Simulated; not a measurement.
Start of a relaxation of (BaSe)9/(NaI)1 rock salt (001) superlattice on BaSe:

```
CELL_PARAMETERS angstrom
      4.70745     0.00000     0.00000
      0.00000     4.70745     0.00000
      0.00000     0.00000    33.16823
ATOMIC_POSITIONS crystal
  Ba 0.00000 0.00000 0.00000
  Se 0.50000 0.50000 0.00000
  Ba 0.50000 0.50000 0.10036
  Se 0.00000 0.00000 0.10036
  Ba 0.00000 0.00000 0.20072
  Se 0.50000 0.50000 0.20072
  Ba 0.50000 0.50000 0.30107
  Se 0.00000 0.00000 0.30107
  Ba 0.00000 0.00000 0.40143
  Se 0.50000 0.50000 0.40143
  Ba 0.50000 0.50000 0.50179
  Se 0.00000 0.00000 0.50179
  Ba 0.00000 0.00000 0.60215
  Se 0.50000 0.50000 0.60215
  Ba 0.50000 0.50000 0.70251
  Se 0.00000 0.00000 0.70251
  Ba 0.00000 0.00000 0.80286
  Se 0.50000 0.50000 0.80286
  Na 0.50000 0.50000 0.90143
  I  0.00000 0.00000 0.90143
```

These are PBE (plane waves to 420 eV, PAW) values and carry that method's errors. No spin–orbit coupling. Its k-point mesh 5×5×1, Fermi–Dirac width 0.01 eV.

Held fixed: cell quantities a, b, angles; free forces relaxed under 0.02 eV/Å.

Task: What does it relax into, and how much energy is released?

Result: The energy falls by 0.111 eV, and the end has space group P4/mmm, which the start had and the run cannot lower.

```
CELL_PARAMETERS angstrom
      4.70745     0.00000     0.00000
      0.00000     4.70745     0.00000
      0.00000     0.00000    33.42670
ATOMIC_POSITIONS crystal
  Ba 0.00000 0.00000 0.00515
  Se 0.50000 0.50000 0.00200
  Ba 0.50000 0.50000 0.10214
  Se 0.00000 0.00000 0.10309
  Ba 0.00000 0.00000 0.20237
  Se 0.50000 0.50000 0.20210
  Ba 0.50000 0.50000 0.30180
  Se 0.00000 0.00000 0.30187
  Ba 0.00000 0.00000 0.40143
  Se 0.50000 0.50000 0.40143
  Ba 0.50000 0.50000 0.50106
  Se 0.00000 0.00000 0.50099
  Ba 0.00000 0.00000 0.60050
  Se 0.50000 0.50000 0.60076
  Ba 0.50000 0.50000 0.70072
  Se 0.00000 0.00000 0.69978
  Ba 0.00000 0.00000 0.79771
  Se 0.50000 0.50000 0.80086
  Na 0.50000 0.50000 0.90143
  I  0.00000 0.00000 0.90143
```
